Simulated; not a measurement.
A relaxation of the atoms of rock-salt MgSe (Fm-3m, 2 atoms in the cell; I4mm once one atom is displaced for the start) with the program.

Method of the run: LDA (PW92), PAW files made with PBE (plane waves).

The change in words: one atom moved by 0.15 angstrom; relax: default → atoms; relax.f_tol: default → 0.002 eV/Å. Reference geometry:
```xyz
2
Lattice="0.0000 2.7437 2.7437 2.7437 0.0000 2.7437 2.7437 2.7437 0.0000" Properties=species:S:1:pos:R:3 pbc="T T T"
Mg     0.0000     0.0000     0.0000
Se     2.7437     2.7437     2.7437
```

Reference input (self-consistent single point, DFT, LDA (PW92), plane waves, PAW files made with PBE): basis.ecutwfc = 30.9 Ry; kpoints.mp_grid.grid = 8 8 8; hamiltonian.xc = lda; hamiltonian.pseudopotentials = {kind: paw} (the program's default PAW files); scf.occupations.method = fermi_dirac; scf.occupations.width = 0.0015 Ry. This run's input differs from it in these lines:

```diff
@@ -7,3 +7,3 @@
   atoms:
-    - { symbol: Mg, position: [0.00000000, 0.00000000, 0.00000000] }
+    - { symbol: Mg, position: [0.02733600, 0.02733600, -0.02733600] }
     - { symbol: Se, position: [0.50000000, 0.50000000, 0.50000000] }
@@ -18,2 +18,4 @@
   occupations: { method: fermi_dirac, width: 0.0015 Ry }
+relax:
+  f_tol: 0.002
 output:
```

Output, abridged:

```
   [... SCF lines of the steps left out ...]
relax step   1: F+E_penalty+E_count = -7287.40693630 eV  Δ(F+E_penalty+E_count) = +0.000e0 eV  max|allowed force component| = 3.244e-1 eV/Å  Δτ_max = 0.0000 Å  (7 SCF iters, dr2 threshold 1.00e-7 eV, accepted)
relax step   2: F+E_penalty+E_count = -7287.42213209 eV  Δ(F+E_penalty+E_count) = -1.520e-2 eV  max|allowed force component| = 1.732e-1 eV/Å  Δτ_max = 0.0309 Å  (5 SCF iters, dr2 threshold 6.58e-6 eV, accepted)
relax step   3: F+E_penalty+E_count = -7287.42958702 eV  Δ(F+E_penalty+E_count) = -7.455e-3 eV  max|allowed force component| = 3.736e-3 eV/Å  Δτ_max = 0.0430 Å  (5 SCF iters, dr2 threshold 1.87e-6 eV, accepted)
relax step   4: F+E_penalty+E_count = -7287.42958733 eV  Δ(F+E_penalty+E_count) = -3.058e-7 eV  max|allowed force component| = 4.062e-3 eV/Å  Δτ_max = 0.0000 Å  (4 SCF iters, accepted)
relax step   5: F+E_penalty+E_count = -7287.42959177 eV  Δ(F+E_penalty+E_count) = -4.440e-6 eV  max|allowed force component| = 3.580e-5 eV/Å  Δτ_max = 0.0011 Å  (4 SCF iters, accepted)
the relaxation is at rest under the 8 symmetry operations that the run kept from its start: a minimum is not shown …
Stability not checked: this state was not tested for a lower state beside it, because too few of the mixer's solves of this state at the end of the SCF gave a …
Free energy (F): -7287.429592 eV
Internal energy: -7287.429592 eV  (E = F + TS)
E sigma→0 (E₀):  -7287.429592 eV
Fermi energy:    7.797466 eV
--- Forces (eV/Å), atoms counted from 1 ---
  atom   1  Mg    -0.00000000     0.00000000    -0.00004359
  atom   2  Se    -0.00000000     0.00000000     0.00002801
   [... lines left out ...]
--- Relaxed structure (5 steps of the walk, 5 accepted, 0 SCFs on fresh bases) ---
  F+E_penalty+E_count = -7287.42959177 eV   max|allowed force component| = 3.580e-5 eV/Å
  atoms:
    - { symbol: Mg, position: [0.013671583822686585, 0.013671583822686585, -0.013671583822686585] }
    - { symbol: Se, position: [0.5136644161773134, 0.5136644161773134, 0.4863355838226866] }
```

The run converged. 

Summary of the result:
```
Property                                                  Value
------------------------------------------------  -------------
Free energy E − TS (on the zero of these files)   -7287.4296 eV
Top of the valence band (on the code's own zero)        6.98 eV
Gap on the k-point mesh                                 1.63 eV
Pressure                                              -3.26 GPa
Relaxation steps                                              5
```

The starting cell has typed, rounded lattice constants, without a prior relaxation at this level. Its lattice was rescaled by up to half a per cent. For this run, on top of that: one atom moved by 0.15 angstrom. The relaxation keeps the symmetry of its start, so its end need not be a minimum. The program's pressure includes its estimate of the finite-basis (Pulay) stress.

Keys are those of the program.
